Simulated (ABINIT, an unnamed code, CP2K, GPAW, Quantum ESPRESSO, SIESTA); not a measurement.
## KSrMg₆ (Amm2, 8 atoms in the cell) computed with different codes at matched settings

Self-consistent single point.

```xyz
8
Lattice="5.5662 0.0000 0.0000 0.0000 3.5204 6.1700 0.0000 -3.5204 6.1700" Properties=species:S:1:pos:R:3 pbc="T T T"
K      0.0000     0.0000    10.3600
Sr     2.7831     0.0000     8.1586
Mg     0.0000    -1.8115     7.1679
Mg     0.0000     1.8115     7.1679
Mg     0.0000     0.0000     4.1108
Mg     2.7831    -1.7065     5.1767
Mg     2.7831     1.7065     5.1767
Mg     2.7831     0.0000     2.0410
```

All programs got the same cell, k-point mesh and kind of occupations (in the unnamed code's words: kpoints.mp_grid.grid = 3 3 3; scf.occupations.method = gaussian; scf.occupations.width = 0.272 eV); potentials, basis and cutoffs are each program's usual ones.

```
code                                                                                                                                 model  pressure (GPa)  largest force (eV/Å)  k-points        cutoff
----------------  ------------------------------------------------------------------------------------------------------------------------  --------------  --------------------  --------  ------------
GPAW                                                                         LDA (Perdew-Wang 92), GPAW PAW datasets LDA (gpaw-data 1.0.1)           -1.68                 0.067         8        850 eV
CP2K                                                  LDA (Pade form), GPW, DZVP-MOLOPT-SR-GTH basis, GTH-PADE potentials (GTH_POTENTIALS)           -1.08                 0.258        14  grid 1000 Ry
ABINIT                                                     LDA (PW92), norm-conserving pseudopotentials (PseudoDojo nc-sr-04 LDA standard)           -1.71                 0.070         8         42 Ha
SIESTA            LDA PW92, numerical atomic orbitals TZP, PseudoDojo LDA standard norm-conserving potentials (rewritten from UPF to PSML)            0.60                 0.189        14   grid 350 Ry
unnamed                                                                                                LDA (PW92), PAW files made with PBE           -1.72                 0.071         8       default
Quantum ESPRESSO                                                                       LDA (PZ), GBRV 1.5 ultrasoft (LDA) pseudopotentials           -1.91                 0.071         8         40 Ry
```

Size of the force on each atom (eV/Å):

| code | K1 | Sr2 | Mg3 | Mg4 | Mg5 | Mg6 | Mg7 | Mg8 |
|---|---|---|---|---|---|---|---|---|
| GPAW | 0.059 | 0.067 | 0.033 | 0.033 | 0.001 | 0.029 | 0.029 | 0.058 |
| CP2K | 0.036 | 0.022 | 0.258 | 0.258 | 0.124 | 0.204 | 0.204 | 0.070 |
| ABINIT | 0.055 | 0.070 | 0.038 | 0.038 | 0.002 | 0.028 | 0.028 | 0.058 |
| SIESTA | 0.189 | 0.132 | 0.148 | 0.148 | 0.050 | 0.091 | 0.091 | 0.056 |
| unnamed code | 0.055 | 0.071 | 0.037 | 0.037 | 0.002 | 0.030 | 0.030 | 0.058 |
| Quantum ESPRESSO | 0.056 | 0.071 | 0.037 | 0.037 | 0.002 | 0.030 | 0.030 | 0.057 |

The spread over the programs that give each value: pressure within 2.51 GPa; largest force within 0.191 eV/Å.

The starting cell comes from a database of computed structures (which also holds hypothetical and non-ambient phases and stackings), without a prior relaxation at this level. On the unnamed code's run: Without a gap this mesh is coarse (it stands for a supercell whose shortest vector is 17 Å).

Why do the programs differ, and what cannot be compared?

Differences of this kind can come from the potentials, where these differ, and from what each basis and cutoff leave unconverged. The zero of total energies and Fermi levels follows the potentials and each program's conventions, so they are not compared here. CP2K and SIESTA use small atom-centred bases, whose incompleteness enters pressures, forces and empty levels differently from a plane-wave cutoff. The unnamed code's pressure is given at a fixed set of plane waves, as the other plane-wave codes print theirs. The pressure of SIESTA (cutoff grid 350 Ry) stands apart; its basis, cutoff or potentials may be behind it, which these runs do not show. The same LDA comes in different parametrisations, which differ slightly. The programs reduce the same mesh by symmetry to different extents, which changes the work and not the result.

Left out of this page: Elk and FLEUR (not drawn, or without a comparable value).

The unnamed code is a quantum-chemistry and plane-wave program.

Keys are those of the unnamed code.
